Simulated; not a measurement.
A structure of bcc Mo (1 1 0) on monoclinic HfO2 (0 1 0), 1 Mg on Hf sites of the substrate and one O taken out at each interface (film strained to the substrate, started from cuts of the bulks and a machine-learned relaxation; slabs Hf8Mg2O20 and Mo20, which can lie off the formulas) off equilibrium:

```xyz
50
Lattice="5.3525 0.0000 -0.0411 0.8663 5.0883 0.0845 0.9225 -0.8086 26.0102" Properties=species:S:1:pos:R:3 pbc="T T T"
Hf     1.7808     1.8804     2.6470
Mg     4.4228     3.8606     2.4007
Hf     1.6993     3.9232     5.2421
Hf     4.4457     1.5811     4.6420
O      0.7842     0.5218     3.9053
O      5.3018     4.9561     5.8379
O      4.2965     5.7578     3.0919
O      0.2859     2.5146     1.2680
O      5.7284     3.0194     3.7253
O      3.0029     3.0382     3.8446
O      2.9130     3.1078     1.2852
Hf     1.8246     1.6095     7.7601
Hf     4.3922     3.8596     7.3387
Hf     1.7962     3.8988    10.4671
Hf     4.5243     1.5504     9.8536
O      0.9147     0.5115     9.2583
O      4.5853    -0.1309    11.1114
O      2.6571     4.9581     6.7009
O      3.5549     0.5057     8.4062
O      5.8738     2.4761     6.2679
O      5.6942     2.9854     8.7754
O      3.0014     3.0023     8.8560
O      3.2157     2.4625     6.2532
Mg     1.8374     1.6284    12.7054
Hf     4.4707     3.6036    12.4522
O      1.9426    -0.2780    12.0051
O      5.8655     2.4560    11.3315
O      5.9918     3.0124    13.8290
O      3.3574     2.3953    13.8263
O      3.2389     2.4387    11.2651
Mo     1.8502     0.0052    16.0879
Mo     4.5236    -0.0140    16.0545
Mo     0.8796     2.6185    15.8039
Mo     3.5600     2.5390    15.7985
Mo     5.4329     1.2391    18.1932
Mo     2.7552     1.2401    18.2074
Mo     4.5438     3.7381    18.2563
Mo     1.8694     3.7444    18.2785
Mo     3.6808     2.4018    20.5566
Mo     6.3565     2.4028    20.5331
Mo     1.9074    -0.1415    20.5305
Mo     4.5829    -0.1399    20.4973
Mo     1.9166     3.5516    22.9152
Mo     4.5959     3.5531    22.9008
Mo     5.4787     1.0478    22.8418
Mo     2.8061     1.0534    22.8557
Mo     4.6163    -0.3268    24.9389
Mo     1.9489    -0.3037    24.9712
Mo     3.7611     2.2406    25.3198
Mo     6.4481     2.1515    25.2974
```

Method: PBE (plane waves to 420 eV, PAW). Scalar-relativistic, without spin–orbit coupling; the runs are not spin-polarised. Its k-point mesh 5×5×1, Fermi–Dirac width 0.05 eV.

### Question
What forces act on the atoms (eV/Å, in the order given), and what is the pressure?

### Answer
| atom | Fx | Fy | Fz |
|---|---|---|---|
| Hf1 | 0.074 | 0.196 | 1.089 |
| Mg2 | -0.023 | 0.036 | 0.772 |
| Hf3 | 0.219 | -0.184 | 0.387 |
| Hf4 | -0.167 | 0.148 | 0.345 |
| O5 | 0.198 | 0.042 | -0.393 |
| O6 | 0.004 | 0.094 | -0.089 |
| O7 | -0.199 | -0.249 | -0.563 |
| O8 | -0.039 | 0.302 | -1.908 |
| O9 | -0.092 | 0.154 | -0.564 |
| O10 | 0.025 | -0.079 | -0.461 |
| O11 | -0.077 | 0.066 | -2.086 |
| Hf12 | -0.180 | 0.181 | -0.034 |
| Hf13 | 0.180 | -0.159 | 0.038 |
| Hf14 | 0.117 | -0.162 | -0.345 |
| Hf15 | -0.200 | 0.183 | -0.358 |
| O16 | 0.021 | -0.085 | 0.073 |
| O17 | -0.168 | -0.037 | 0.385 |
| O18 | -0.031 | 0.149 | -0.012 |
| O19 | 0.054 | -0.125 | 0.022 |
| O20 | -0.139 | -0.015 | -0.053 |
| O21 | 0.165 | 0.033 | 0.098 |
| O22 | 0.183 | 0.078 | 0.135 |
| O23 | -0.167 | -0.065 | -0.168 |
| Mg24 | 0.026 | -0.033 | -0.807 |
| Hf25 | -0.089 | -0.180 | -1.092 |
| O26 | 0.248 | 0.294 | 0.567 |
| O27 | 0.086 | -0.153 | 0.576 |
| O28 | 0.198 | -0.274 | 1.837 |
| O29 | 0.184 | -0.077 | 2.049 |
| O30 | -0.018 | 0.081 | 0.470 |
| Mo31 | -0.059 | -0.070 | 0.275 |
| Mo32 | 0.023 | 0.260 | 0.112 |
| Mo33 | -0.137 | -0.118 | -1.191 |
| Mo34 | -0.202 | -0.153 | -1.284 |
| Mo35 | -0.263 | -0.036 | 0.262 |
| Mo36 | -0.266 | -0.073 | 0.146 |
| Mo37 | 0.277 | -0.020 | 0.157 |
| Mo38 | 0.262 | -0.054 | -0.007 |
| Mo39 | -0.027 | -0.028 | -0.024 |
| Mo40 | -0.041 | -0.058 | 0.036 |
| Mo41 | -0.008 | -0.043 | 0.006 |
| Mo42 | -0.028 | -0.026 | -0.008 |
| Mo43 | 0.279 | 0.088 | -0.283 |
| Mo44 | 0.261 | 0.077 | -0.151 |
| Mo45 | -0.222 | 0.079 | -0.104 |
| Mo46 | -0.257 | 0.039 | -0.100 |
| Mo47 | 0.096 | 0.078 | -0.208 |
| Mo48 | -0.047 | -0.271 | -0.123 |
| Mo49 | -0.002 | 0.074 | 1.395 |
| Mo50 | -0.034 | 0.098 | 1.186 |

Pressure: -0.61 GPa.
